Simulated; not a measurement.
Levels about the gap of amorphous Si$_{30}$N$_{36}$C$_{3}$ (69 atoms in a cell of 771 Å³, 2.98 g/cm³; zone centre alone, so wide bands show as single levels with stretches between that a denser mesh fills), at the geometry that PBE relaxed, where it gives 3.6 GPa on a denser mesh. The participation number counts the atoms over which a state spreads; weights are charges in smoothed Voronoi cells. The levels come from a single point, so bond lengths are those of that geometry. Method of the levels: PBE, scalar-relativistic without spin-orbit coupling. Sampling: the zone centre alone; Fermi-Dirac width 0.02 eV; no spin polarisation. At PBE the levels at the filled edge of the gap are localised (band-tail or defect states).

It comes from a melt-quench run on a machine-learned potential (CHGNet), relaxed afterwards by DFT. N atoms were pushed apart under 1.9 Å during the dynamics, to hinder bonds among them. The hot cell started wider than the set density and was brought back towards it in steps. It is the lowest in DFT energy of 2 quenches. It is a model cell: composition and starting density were chosen by hand, and all elements were melted together. No dispersion term was used. Its density started from a set value of 2.98 and ended at 2.98 g/cm³. The simulated quench (nominally 450 K/ps over its main leg) is rapid and tends to freeze in more defects than a deposited or slowly cooled glass has. A cell of this size samples the disorder only roughly. The volume was held where the preparation left it and the shape relaxed, at a PBE pressure of 3.6 GPa. Stress components on the final sampling reach 3.9 GPa. On a 2×2×2 Γ-centred mesh force components of up to 0.19 eV/Å stay, since the relaxation ran on the zone centre alone.

| E - E(highest filled), eV | filling | participation number | largest on | weight N | weight Si | weight C |
|---|---|---|---|---|---|---|
| -1.91 | filled | 18.5 | N, 2 neighbours | 0.68 | 0.25 | 0.07 |
| -1.82 | filled | 6.8 | N, 3 neighbours | 0.85 | 0.15 | 0.01 |
| -1.71 | filled | 18.2 | N, 3 neighbours | 0.65 | 0.29 | 0.06 |
| -1.07 | filled | 10.8 | N, 2 neighbours | 0.56 | 0.30 | 0.14 |
| -1.00 | filled | 8.1 | N, 2 neighbours | 0.60 | 0.26 | 0.13 |
| -0.33 | filled | 7.1 | Si, 3 neighbours | 0.37 | 0.57 | 0.05 |
| 0.00 | filled | 8.0 | N, 2 neighbours | 0.51 | 0.37 | 0.13 |
| 0.69 | empty | 13.4 | Si, 4 neighbours | 0.43 | 0.56 | 0.01 |
| 0.86 | empty | 10.8 | C, 3 neighbours | 0.39 | 0.24 | 0.37 |
| 1.00 | empty | 15.3 | C, 3 neighbours | 0.47 | 0.29 | 0.24 |
| 1.29 | empty | 17.6 | Si, 4 neighbours | 0.39 | 0.58 | 0.03 |
| 1.43 | empty | 35.6 | Si, 4 neighbours | 0.42 | 0.51 | 0.06 |
| 1.61 | empty | 28.2 | Si, 4 neighbours | 0.39 | 0.59 | 0.02 |
| 1.73 | empty | 33.0 | Si, 4 neighbours | 0.41 | 0.55 | 0.04 |

Most localised among these is the filled level at -1.82 eV, on a N atom, which has 3 neighbours (Si 1.72 Å, Si 1.75 Å, Si 1.81 Å).
